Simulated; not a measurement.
Consider the following.

```
LiCl
1.0
    3.71761     0.00000     0.00000
    1.85881     3.21955     0.00000
    1.85881    -1.07318     2.94470
Li Cl
1 1
Direct
  0.00000   0.00000   0.00000
  0.00000   0.50000   0.50000
```

No spin polarisation.

Level of theory: DFT with PBE, PAW potentials and a 420 eV plane-wave cutoff, spin-orbit coupling left out. k-mesh 11×11×11 (Γ-centred); smearing 0.05 eV (Fermi–Dirac).

Task: Estimate the mean in-plane stress (compression positive).

Result: -1.4 GPa.

Task: What space group does the calculation give?

Result: R-3m (No. 166).

Task: Estimate the gap character.

Result: Direct at Γ.

The cells carry an imposed strain or load. Stability against distortions was not tested. The cell was made from LiCl in the rock salt structure (space group Fm-3m, No. 225) by this change: biaxial strain +2.08 %, plane normal [111], relaxed out of plane.
